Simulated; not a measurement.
# Response to strain in Sc

Consider Sc in the hcp (Mg type) structure (space group P6_3/mmc, No. 194; a = 3.275 Å, c = 5.105 Å; relaxed with 0.1 eV smearing).

Strains are applied to the cell and any free atomic positions relax.

Calculations: PBEsol (PAW; 420 eV plane waves; scalar-relativistic without spin-orbit coupling).

Candidates:
(a) isotropic strain −2.00 %
(b) isotropic strain −0.50 %
(c) isotropic strain −3.00 %
(d) isotropic strain −2.50 %
(e) isotropic strain +1.50 %

Notes on the quantities. energy relative to the base: free energy F.

Order them by energy relative to the base, lowest first.

(b) isotropic strain −0.50 % (+1.0 meV/atom), (e) isotropic strain +1.50 % (+8.2 meV/atom), (a) isotropic strain −2.00 % (+16 meV/atom), (d) isotropic strain −2.50 % (+25 meV/atom), (c) isotropic strain −3.00 % (+36 meV/atom)

No phonon test of stability was made. All final runs are without spin polarisation.
